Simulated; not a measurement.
## O vacancy + N on the O site + N on the O site in metastable polar orthorhombic HfO2

Calculation: PBE, PAW (plane waves to 420 eV). Cell: 96 sites, 2×2×2 repeats of a cell of 12 atoms; final energies on a 2×2×2 shifted mesh. Sites at the start: the O(1) site; O(2) 2.55 Å away; O(1) 2.73 Å away. Charged cells carry a point-charge image correction with potential alignment at far atoms. Dielectric constants: PBE linear response of the host. Host gap at this level: 4.36 eV. Finite-size and sampling errors can reach tenths of an eV here. The semilocal functional narrows the gap, so deep levels can fall outside it. Spin–orbit coupling is left out, which matters for these heavy elements. Each state is the lowest found from its start.

Formation energies E_f are given with the Fermi level at the valence-band maximum. Chemical conditions: Hf-rich (Δμ(O) = -5.15 eV, Δμ(N) = -3.31 eV, bounded by rock-salt HfN; only phases computed here count, gases as isolated molecules at 0 K). Reference phases: N: N2 molecule in a box, O: O2 molecule in a box.

The name describes the start; the neighbours show where the atoms ended.

Charges with a result: +1, 0. Others weren't obtained, and one of them could lie lower, also by skipping a charge.

| charge | moment (μB) | point group | largest move off a lattice site (Å) | neighbours of the last N atom of the defect at the end (Å) | image correction with alignment (eV) | E_f, Hf-rich (eV) |
|---|---|---|---|---|---|---|
| +1 | 1.0 | C1 | 0.28 | Hf 2.10, Hf 2.16, Hf 2.26 | 0.00 | 2.36 |
| 0 | not spin-polarised | C1 | 0.33 | Hf 2.02, Hf 2.06, Hf 2.13, O 2.63 | 0.00 | 3.30 |

Point groups are those of the whole cell at tolerances of 0.03 and 0.1 Å ("near" where only the looser one holds); none is given for unsettled states.

Transition levels above the valence-band maximum: ε(+1/0) = 0.94 eV. On the lower envelope of the bound states, inside the gap: (+1/0) at 0.94 eV.

Flagged in the runs: a host whose relaxation on this sampling wasn't shown to rest, a strain field that reaches the edge of the cell.

All states together cost very roughly 4 core-hours.
